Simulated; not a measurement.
Take Cu3Au in the Cu3Au type structure (space group Pm-3m, No. 221; a = 3.7346 Å; relaxed with 0.1 eV smearing) as the base. Axes: x, y, z lie along the cube axes.

The values are results of r2SCAN/PAW, spin-orbit coupling left out, not measurements.

A first run, uniaxial strain ε_xx = −1.26 %, gives secant values C11 ≈ 210 GPa and C12 ≈ 150 GPa from its stress. A second run applies biaxial strain +1.60 %, plane normal [001], relaxed out of plane.

Problem. What does linear elasticity predict for −ε⊥/ε∥ in the second run, and what does the run give?

Solution. Linear elasticity: 2 C12/C11 = 1.43. The run gives 1.40; any difference comes from nonlinear terms at these strains and numerical noise.

Whether these cells are dynamically stable was not tested. All final runs are without spin polarisation.
